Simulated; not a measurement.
Start of a relaxation of (PbSe)5/(PbTe)1 rock salt (110) superlattice on PbSe:

```xyz
12
Lattice="4.3973 0.0000 0.0000 0.0000 6.2146 0.0000 0.0000 0.0000 13.4027" Properties=species:S:1:pos:R:3 pbc="T T T"
Pb     0.0000     0.0000     0.0000
Se     0.0000     3.1073     0.0000
Pb     2.1987     3.1073     2.1987
Se     2.1987     0.0000     2.1987
Pb     0.0000     0.0000     4.3973
Se     0.0000     3.1073     4.3973
Pb     2.1987     3.1073     6.5960
Se     2.1987     0.0000     6.5960
Pb     0.0000     0.0000     8.7947
Se     0.0000     3.1073     8.7947
Pb     2.1987     3.1073    11.0987
Te     2.1987     0.0000    11.0987
```

The numbers are results of PBE (plane waves to 420 eV, PAW), not measurements. Scalar-relativistic, without spin–orbit coupling. Its k-point mesh 7×5×3, Fermi–Dirac width 0.01 eV.

Held fixed: cell quantities a, b, angles; free forces relaxed under 0.02 eV/Å.

Q: What does it relax into, and how much energy is released?

A: The energy falls by 0.037 eV, and the end has space group Pmmm, which the start had and the run cannot lower.

```xyz
12
Lattice="4.3973 0.0000 0.0000 0.0000 6.2146 0.0000 0.0000 0.0000 13.4165" Properties=species:S:1:pos:R:3 pbc="T T T"
Pb     0.0000     0.0000     0.0751
Se     0.0000     3.1073    -0.0464
Pb     2.1987     3.1073     2.1749
Se     2.1987     0.0000     2.2277
Pb     0.0000     0.0000     4.4019
Se     0.0000     3.1073     4.4019
Pb     2.1987     3.1073     6.6288
Se     2.1987     0.0000     6.5760
Pb     0.0000     0.0000     8.7286
Se     0.0000     3.1073     8.8502
Pb     2.1987     3.1073    11.1101
Te     2.1987     0.0000    11.1101
```
